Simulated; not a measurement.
Energy of GaN (space group No. 180) less that of wurtzite GaN, by level of theory

The phase in space group No. 180 is hypothetical: a generated cinnabar-type cell of three formula units, relaxed at each level. No measured value is used here.

```json
[
 {"level (code)": "PBE", "value (meV/atom)": "?"},
 {"level (code)": "PBEsol", "value (meV/atom)": "351"},
 {"level (code)": "PBE-D3(BJ)", "value (meV/atom)": "350"}
]
```

Some entries are withheld; supply them.


- PBE, value (meV/atom): 373

Each level is taken at its own relaxed cell. The program's density-functional and Hartree–Fock values are scalar-relativistic unless marked +SOC, with PAW data made under PBE.
